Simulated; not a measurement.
The starting structures come from a database of crystals and need not be the phases stable at ambient conditions.

 Where the default PAW files enter, the runs use the earlier of the program's two default sets.

Given:

```yaml
crystal:
  lattice:
    - [3.80905, 0.00000, 0.00000]
    - [-1.90453, 3.29873, 0.00000]
    - [0.00000, 0.00000, 43.57653]
  atoms:
    - { symbol: Zn, position: [0.00000, 0.00000, 0.14290] }
    - { symbol: Zn, position: [0.66667, 0.33333, 0.78580] }
    - { symbol: Zn, position: [0.66667, 0.33333, 0.07150] }
    - { symbol: Zn, position: [0.00000, 0.00000, 0.57140] }
    - { symbol: Zn, position: [0.33333, 0.66667, 0.21420] }
    - { symbol: Zn, position: [0.00000, 0.00000, 0.71430] }
    - { symbol: Zn, position: [0.66667, 0.33333, 0.64290] }
    - { symbol: Zn, position: [0.33333, 0.66667, 0.35720] }
    - { symbol: Zn, position: [0.33333, 0.66667, 0.00000] }
    - { symbol: Zn, position: [0.00000, 0.00000, 0.42850] }
    - { symbol: Zn, position: [0.00000, 0.00000, 0.92850] }
    - { symbol: Zn, position: [0.66667, 0.33333, 0.28570] }
    - { symbol: Zn, position: [0.66667, 0.33333, 0.49990] }
    - { symbol: Zn, position: [0.33333, 0.66667, 0.85710] }
    - { symbol: S, position: [0.00000, 0.00000, 0.98220] }
    - { symbol: S, position: [0.00000, 0.00000, 0.19650] }
    - { symbol: S, position: [0.66667, 0.33333, 0.33940] }
    - { symbol: S, position: [0.66667, 0.33333, 0.69650] }
    - { symbol: S, position: [0.00000, 0.00000, 0.76800] }
    - { symbol: S, position: [0.33333, 0.66667, 0.91060] }
    - { symbol: S, position: [0.33333, 0.66667, 0.26780] }
    - { symbol: S, position: [0.66667, 0.33333, 0.55350] }
    - { symbol: S, position: [0.33333, 0.66667, 0.41070] }
    - { symbol: S, position: [0.33333, 0.66667, 0.05360] }
    - { symbol: S, position: [0.00000, 0.00000, 0.48200] }
    - { symbol: S, position: [0.00000, 0.00000, 0.62500] }
    - { symbol: S, position: [0.66667, 0.33333, 0.83930] }
    - { symbol: S, position: [0.66667, 0.33333, 0.12500] }
```

Space group of this cell: P3m1. The cell is taken as given.

Method: r2SCAN (plane waves, PAW).

The current runs along the normal of the first two printed vectors; no spin-orbit coupling. Scaled by the factor s: the length along the current (ions clamped). Meshes 12×12×1 and 12×12 across the current in all rows.

```tsv
s	mean pressure (GPa)	slowest mid-gap decay constant κ (1/Å)
0.97	2.8	0.185
1.00	0.1	0.174
1.03	-2.0	?
```

### Question
Take the slope of the slowest mid-gap decay constant κ against ln s from the two given rows, extrapolate to s = 1.03, and say what the run there gives.

### Answer
Slope = (0.185 − 0.174) / ln 0.97 = -0.361 1/Å. The line gives 0.174 + (-0.361) × ln 1.03 = 0.163 1/Å. The run gives 0.165 1/Å, which agrees with the line within the rounding of the given values.
